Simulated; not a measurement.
We look at the energy change from cell B to cell A (1 Cu replaced by Au, in a slab cell with 71 atoms a plane). Reaction: cell B + Au (fcc) → cell A + Cu (fcc). Negative: the products are lower in energy.

Cell A: a layer of BN (P6₃/mmc), 72 atoms, hexagonal cell of 15.04 Å (195.9 Å²), symmetry P3m1 within 0.02 Å, 2.2 Å thick under 15 Å of vacuum, in-plane vectors held at the crystal's; planes from bottom to top: B35N36 | Au, its two faces unlike (dipole correction applied); B missing from the crystal's sites; added, foreign or displaced atoms, above the top plane: AuN3 bound through N to 2 B at 1.43 Å; spin state with PBE: parallel moments, net moment 2.0 μB a cell, k-point mesh 2×2×1.
```xyz
72
Lattice="15.0388 0.0000 0.0000 -7.5194 13.0240 0.0000 0.0000 0.0000 17.2927" Properties=species:S:1:pos:R:3 pbc="T T T"
B     -0.0070     1.4386     7.9384
N      1.2519     0.7260     7.9819
B     -1.2655     3.6143     7.9771
N     -0.0187     2.8754     8.0679
B     -2.5201     5.7920     7.9315
N     -1.2819     5.0637     8.0634
B     -3.7613     7.9614     7.8936
N     -2.5081     7.2386     7.9733
B     -5.0166    10.1311     7.8796
N     -3.7634     9.4079     7.8897
B     -6.2680    12.3032     7.8998
N     -5.0165    11.5781     7.8929
B      2.5031     1.4536     8.1050
N      3.7540     0.7260     7.9780
B      1.2063     3.5691     8.4354
N      2.5038     2.8865     8.3761
B     -0.0684     5.7777     8.4303
N      1.0045     4.9258     8.8415
B     -1.2523     7.9582     8.0963
N     -0.0113     7.2425     8.3677
B     -2.5096    10.1290     7.8932
N     -1.2569     9.4053     7.9702
B     -3.7651    12.3034     7.8969
N     -2.5115    11.5777     7.8475
B      5.0125     1.4391     7.9317
N      6.2617     0.7226     7.7889
B      3.8016     3.5688     8.4383
N      5.0244     2.8752     8.0631
N      4.0081     4.9218     8.8567
B      1.2285     8.0248     8.4314
N      2.5027     7.5276     8.8523
B     -0.0101    10.1387     7.9247
N      1.2396     9.4306     8.0558
B     -1.2592    12.3007     7.7971
N     -0.0062    11.5789     7.7846
B      7.5140     1.4483     7.7418
N      8.7677     0.7243     7.6846
B      6.2709     3.6144     7.9709
N      7.5150     2.8960     7.7821
B      5.0757     5.7766     8.4348
N      6.2874     5.0634     8.0598
B      3.7776     8.0247     8.4330
N      5.0168     7.2413     8.3681
B      2.5030    10.1408     7.9669
N      3.7660     9.4306     8.0581
B      1.2484    12.3008     7.7396
N      2.5028    11.5775     7.7798
B     10.0222     1.4485     7.6795
N     11.2765     0.7243     7.6914
B      8.7685     3.6209     7.7432
N     10.0221     2.8969     7.6895
B      7.5253     5.7918     7.9264
N      8.7706     5.0682     7.7879
B      6.2578     7.9576     8.0943
N      7.5132     7.2382     7.9684
B      5.0162    10.1386     7.9287
N      6.2626     9.4048     7.9713
B      3.7574    12.3006     7.7446
N      5.0118    11.5789     7.7918
B     12.5301     1.4477     7.7513
N     13.7825     0.7224     7.7987
B     11.2756     3.6206     7.7486
N     12.5290     2.8957     7.7912
B     10.0221     5.7926     7.7988
N     11.2735     5.0681     7.7926
B      8.7666     7.9613     7.8903
N     10.0221     7.2387     7.8457
B      7.5154    10.1287     7.8936
N      8.7691     9.4076     7.8874
B      6.2650    12.3003     7.8045
N      7.5173    11.5774     7.8516
Au     2.5024     5.7913     9.9270
```

Cell B: a layer of BN (P6₃/mmc), 72 atoms, hexagonal cell of 15.04 Å (195.9 Å²), symmetry P3m1 within 0.02 Å, 1.7 Å thick under 15 Å of vacuum, in-plane vectors held at the crystal's; planes from bottom to top: B35N36 | Cu, its two faces unlike (dipole correction applied); added, foreign or displaced atoms, above the top plane: CuN3 bound through N to 2 B at 1.43 Å; spin state with PBE: parallel moments, net moment 2.0 μB a cell, k-point mesh 2×2×1.
```
CELL_PARAMETERS angstrom
     15.03877     0.00000     0.00000
     -7.51938    13.02396     0.00000
      0.00000     0.00000    16.86179
ATOMIC_POSITIONS crystal
  B  0.05475 0.11048 0.47128
  N  0.11108 0.05573 0.47253
  B  0.05450 0.27745 0.47410
  N  0.10910 0.22082 0.47861
  B  0.05475 0.44467 0.47108
  N  0.10910 0.38869 0.47847
  B  0.05553 0.61129 0.46800
  N  0.11108 0.55576 0.47228
  B  0.05538 0.77790 0.46690
  N  0.11093 0.72234 0.46744
  B  0.05553 0.94466 0.46818
  N  0.11093 0.88900 0.46755
  B  0.22227 0.11166 0.47859
  N  0.27752 0.05572 0.47252
  B  0.21824 0.27498 0.49631
  N  0.27744 0.22199 0.49211
  B  0.21824 0.44368 0.49619
  N  0.26029 0.38038 0.51856
  B  0.22227 0.61101 0.47834
  N  0.27743 0.55586 0.49189
  B  0.22199 0.77774 0.46804
  N  0.27752 0.72220 0.47227
  B  0.22199 0.94465 0.46817
  N  0.27749 0.88895 0.46601
  B  0.38860 0.11047 0.47124
  N  0.44422 0.05545 0.46417
  B  0.38962 0.27497 0.49633
  N  0.44459 0.22081 0.47859
  N  0.45296 0.38035 0.51863
  B  0.38961 0.61506 0.49613
  N  0.45294 0.57303 0.51848
  B  0.38860 0.77853 0.47103
  N  0.44459 0.72418 0.47836
  B  0.38854 0.94448 0.46422
  N  0.44422 0.88918 0.46405
  B  0.55532 0.11114 0.46216
  N  0.61091 0.05566 0.45933
  B  0.55582 0.27745 0.47407
  N  0.61102 0.22226 0.46432
  B  0.55831 0.44367 0.49621
  N  0.61246 0.38869 0.47848
  B  0.55830 0.61505 0.49613
  N  0.61127 0.55584 0.49189
  B  0.55582 0.77878 0.47393
  N  0.61245 0.72417 0.47839
  B  0.55532 0.94459 0.46208
  N  0.61102 0.88917 0.46424
  B  0.72205 0.11123 0.45896
  N  0.77762 0.05566 0.45940
  B  0.72213 0.27795 0.46212
  N  0.77762 0.22236 0.45936
  B  0.72279 0.44467 0.47106
  N  0.77782 0.38905 0.46405
  B  0.72160 0.61100 0.47835
  N  0.77754 0.55576 0.47227
  B  0.72279 0.77853 0.47107
  N  0.77754 0.72219 0.47230
  B  0.72214 0.94459 0.46213
  N  0.77783 0.88918 0.46412
  B  0.88868 0.11114 0.46224
  N  0.94410 0.05545 0.46425
  B  0.88869 0.27795 0.46216
  N  0.94411 0.22226 0.46440
  B  0.88880 0.44473 0.46414
  N  0.94410 0.38905 0.46409
  B  0.88862 0.61129 0.46798
  N  0.94432 0.55579 0.46589
  B  0.88862 0.77774 0.46805
  N  0.94427 0.72234 0.46742
  B  0.88880 0.94448 0.46428
  N  0.94433 0.88895 0.46604
  Cu 0.38875 0.44462 0.56172
```

Reference: Cu (fcc, Fm-3m), 1 atom in the cell; spin state with PBE: run without spin, k-point mesh 28×28×28 on the run's own vectors. Conventional cell: a = b = c = 3.5631 Å, α = β = γ = 90.00°.

Reference: Au (fcc, Fm-3m), 1 atom in the cell, k-point mesh 24×24×24 on the run's own vectors. Conventional cell: a = b = c = 4.103 Å, α = β = γ = 90.00°.

All numbers come from an electronic-structure code, plane waves with PAW, the program's default PAW set, cutoff 420 eV, 500 eV for r2SCAN. The structures are at rest with PBE+D3(BJ), within the held lattices; other levels are single points on them. Neutral cells; Fermi-Dirac smearing of at most 0.10 eV in the solids, energies taken to zero width. The lattices are those relaxed with PBE+D3(BJ), so at other levels the solids can be strained, which adds to the spread. Larger cells are relaxed from a start prepared with the learned potential CHGNet, on a coarser mesh till forces fall under 0.03 eV/Å, which some starts already meet. A dispersion term (D3(BJ), or D4 for r2SCAN) was computed beside these levels and is taken off wherever the name lacks it. No zero-point or thermal terms. Cells are local rest points, mostly with their start's symmetry. The runs are scalar-relativistic, without spin-orbit coupling. No Hubbard U is applied. Spin states are those reached from the starting moments, not proven ground states. No correction for cell size.

Problem. Predict the value from PBE+D3(BJ).

Solution. 1.94 eV, for cell B + Au (fcc) → cell A + Cu (fcc).

Problem. How does the value move with the functional?

Solution. 
```tsv
Functional	value (eV)	less PBE+D3(BJ)
PBE	1.95	0.01
r2SCAN	2.24	0.30
r2SCAN+D4	2.25	0.31
```

The levels shown span 0.31 eV, from PBE+D3(BJ) (1.94) to r2SCAN+D4 (2.25).
